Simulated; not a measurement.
The parent structure is InAs in the zinc blende structure (space group F-43m, No. 216; a = 6.0873 Å). Axes: x, y, z lie along the cube axes.

Structures relaxed with Kohn–Sham DFT with the PBEsol functional, run with PAW and 420 eV plane waves, no spin-orbit coupling.

Base:

Simulated powder pattern, Cu Kα1, λ = 1.54056 Å (kinematic, ideal powder, no thermal factors, no anomalous dispersion; the 14 strongest lines at most, above 2 %, up to 2θ = 90°):

```tsv
2θ (°)	I/Imax (%)	hkl
25.32	100	(111)
29.32	4.1	(200)
41.94	74	(220)
49.63	47	(311)
60.82	12	(400)
66.95	19	(331)
76.62	24	(422)
82.22	14	(333)
```

The change: the cell is stretched by 1.00 % along y with no lateral relaxation, atoms relaxed at fixed cell.

Q: Predict the new powder pattern.

A: 
Simulated powder pattern, Cu Kα1, λ = 1.54056 Å (kinematic, ideal powder, no thermal factors, no anomalous dispersion; the 14 strongest lines at most, above 2 %, up to 2θ = 90°):

```tsv
2θ (°)	I/Imax (%)	hkl
25.24	100	(111)
41.73	50	(220)
41.94	24	(202)
49.20	16	(131)
49.58	31	(311)
60.15	4.1	(040)
60.82	7.9	(400)
66.60	12	(331)
66.91	6.1	(313)
76.02	8.1	(242)
76.47	16	(422)
81.31	3.5	(151)
81.89	3.5	(333)
82.19	6.9	(511)
```

The indices refer to the base's conventional cell; one index is shown for lines that coincide. The space group is now I-4m2 (No. 119).

The cells carry an imposed strain or load. No phonon test of stability was made. All final runs are without spin polarisation.
